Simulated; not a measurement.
Start of a relaxation of zinc blende MgTe, (111) cell, strained to CdTe (MgTe held in this type, which need not be the stable form; held in plane at the lattice of CdTe):

```yaml
crystal:
  lattice:
    - [4.68105, 0.00000, 0.00000]
    - [-2.34052, 4.05391, 0.00000]
    - [0.00000, 0.00000, 11.14228]
  atoms:
    - { symbol: Mg, position: [0.00000, 0.00000, 0.00000] }
    - { symbol: Te, position: [0.00000, 0.00000, 0.25000] }
    - { symbol: Mg, position: [0.33333, 0.66667, 0.33333] }
    - { symbol: Te, position: [0.33333, 0.66667, 0.58333] }
    - { symbol: Mg, position: [0.66667, 0.33333, 0.66667] }
    - { symbol: Te, position: [0.66667, 0.33333, 0.91667] }
```

The numbers are results of PBE (plane waves to 420 eV, PAW), not measurements. No spin–orbit coupling. Its k-point mesh 9×9×3, Fermi–Dirac width 0.01 eV.

Held fixed: cell quantities a, b, angles; free forces relaxed under 0.01 eV/Å.

**Question.** What does it relax into, and how much energy is released?

**Answer.** The energy falls by 0.009 eV, and the end has space group R3m, which the start had and the run cannot lower.

```yaml
crystal:
  lattice:
    - [4.68105, 0.00000, 0.00000]
    - [-2.34052, 4.05391, 0.00000]
    - [0.00000, 0.00000, 11.12468]
  atoms:
    - { symbol: Mg, position: [0.00000, 0.00000, 0.99817] }
    - { symbol: Te, position: [0.00000, 0.00000, 0.25183] }
    - { symbol: Mg, position: [0.33333, 0.66667, 0.33150] }
    - { symbol: Te, position: [0.33333, 0.66667, 0.58517] }
    - { symbol: Mg, position: [0.66667, 0.33333, 0.66483] }
    - { symbol: Te, position: [0.66667, 0.33333, 0.91850] }
```
